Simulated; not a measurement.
# Variants of one calculation on Cs2LiYF6 (P1, 10 atoms in the cell)

```
CELL_PARAMETERS angstrom
      0.00000     4.48083     4.48083
      4.48083     0.00000     4.48083
      4.48083     4.48083     0.00000
ATOMIC_POSITIONS crystal
  Cs 0.25684 0.26770 0.24953
  Cs 0.76184 0.72154 0.75650
  Li 0.48338 0.50250 0.51100
  Y  0.99920 0.00594 0.99490
  F  0.24978 0.23304 0.76340
  F  0.77911 0.74847 0.24029
  F  0.74236 0.24376 0.24982
  F  0.23688 0.78652 0.73286
  F  0.24526 0.73943 0.25073
  F  0.74535 0.25110 0.75097
```

Base run A: the program with PBE0, default PAW files made with PBE, self-consistent single point.

Its settings: basis.ecutwfc = 30.9 Ry; kpoints.mp_grid.grid = 3 3 3; kpoints.mp_grid.shift = 0.5 0.5 0.5; hamiltonian.xc = pbe0; hamiltonian.pseudopotentials = {kind: paw} (the program's default PAW files); scf.occupations.method = fixed.

The starting cell comes from a database of computed structures (which also holds hypothetical and non-ambient phases and stackings), without a prior relaxation at this level. Its atoms were displaced at random from the sites of space group no. 225. The program's pressure includes its estimate of the finite-basis (Pulay) stress. Another mesh or the band path of this cell gives a smaller gap, so this value is not converged in the mesh.

ΔF is the free energy per atom less that of run A. A dash stands where there is no value to compare (another energy zero or no entropy term, no result, no spin, no clean gap, or a mesh too coarse for one). Absolute energies have different zeros for different potentials, functionals, Hubbard and dispersion terms and are not compared across them.

Runs:
- B: hamiltonian.xc: pbe0 → pbesol [PBEsol]
- C: hamiltonian.xc: pbe0 → hse06 [HSE06]
- D: scf.convergence.dr2_threshold: default (1e-07 eV) → 0.001 eV
- E: scf.exx.singularity: default → regularized
- F: scf.mixing.algorithm: default (the program chose MSR1) → broyden; scf.mixing.beta: default → 0.7
- G: scf.mixing.preconditioner: default (the program chose none) → none

| run | ΔF (meV/atom) | pressure (GPa) | largest force (eV/Å) | gap on the mesh (eV) |
|---|---|---|---|---|
| A | 0.00 | -0.57 | 0.448 | 10.368 |
| B | – | -1.88 | 0.407 | 7.373 |
| C | – | -0.50 | 0.443 | 9.610 |
| D | 0.00 | -0.57 | 0.448 | 10.368 |
| E | – | -0.62 | 0.449 | 10.376 |
| F | 0.00 | -0.57 | 0.448 | 10.368 |
| G | 0.00 | -0.57 | 0.448 | 10.368 |

Run C against A: The pressure hardly changes (-0.57 to -0.50 GPa), the largest force hardly changes (0.448 to 0.443 eV/Å) and the gap on the mesh goes from 10.368 to 9.610 eV.

Run B against A: The pressure goes from -0.57 to -1.88 GPa, the largest force goes from 0.448 to 0.407 eV/Å and the gap on the mesh goes from 10.368 to 7.373 eV.

Keys are those of the program.
